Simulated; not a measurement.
The parent structure is CdGa2Se4 (space group I-4, No. 82; a = 5.868 Å, c = 10.979 Å). Axes: x, y, z lie along a, b, c of the conventional cell.

The values are results of PBE/PAW, spin-orbit coupling left out, not measurements.

For the base:

| Quantity | Value |
|---|---|
| Electron mass | 0.17 mₑ along c, 0.13 mₑ across (at Γ) |
| Band gap | 1.34 eV |
| Valence-band top at Γ | 0.00, 0.00, -0.08 eV |
| Width of the top valence band | 0.69 eV |

The change: uniaxial strain ε_zz = −0.75 %, all other strain components held at zero; the atoms relax in the strained cell.

### Question
What happens to the electron mass, stress, band gap, valence-band top at Γ and width of the top valence band?

### Answer
The electron mass changes from 0.17 mₑ along c, 0.13 mₑ across (at Γ) to 0.17 mₑ along z, 0.12 mₑ across (at Γ); the stress (xx, yy, zz, yz, xz, xy; compression positive) is (0.19, 0.19, 0.36, 0.00, 0.00, 0.00) GPa; the band gap rises by 0.02 eV to 1.36 eV; the valence-band top at Γ (three highest levels, from the VBM) stays 0.00, 0.00, -0.08 eV; the width of the top valence band rises by 0.02 eV to 0.71 eV.

Masses are band curvatures over ±0.01 Å⁻¹ around the edge. Stability against distortions was not tested.
